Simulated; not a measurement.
**Effect of isotropic strain −3.00 % on PtS2**

Base system: PtS$_{2}$ in the CdI2 type structure (space group P-3m1, No. 164; a = 3.5836 Å, c = 4.6568 Å; layered, stacked along the Cartesian z axis).

Modification: every lattice vector is shortened by 3.00 %; the atoms relax in the strained cell.

Method: plane-wave PAW DFT at the PBE-D3(BJ) level (unnamed code 420 eV), no spin-orbit coupling. Settings: 15×15×10 k-points, 0.05 eV Fermi–Dirac smearing.

* **Volume per atom**: 15.76 Å³ (base 17.26 Å³)
* **Shortest interatomic distance**: 4.467 bohr (base 4.526 bohr)
* **Energy relative to the base (free energy F)**: +41 meV/atom
* **Pressure (mean of the normal stresses, compression positive)**: 9.4 GPa (base 0.0 GPa)
* **Band gap**: zero (base zero)
* **Largest internal atomic displacement**: 0.079 Å

Final structure:

```
PtS2
1.0
    3.47613     0.00000     0.00000
   -1.73806     3.01041     0.00000
    0.00000     0.00000     4.51709
Pt S
1 2
Cartesian
  0.00000   0.00000   0.00000
  1.73806   1.00347   1.24864
  0.00000   2.00694   3.26845
```

With Pt present, leaving out spin-orbit coupling can change the band edges. No phonon test of stability was made. All final runs are without spin polarisation. A zero or small gap of PtS2 can be the functional's error rather than a property of the material.
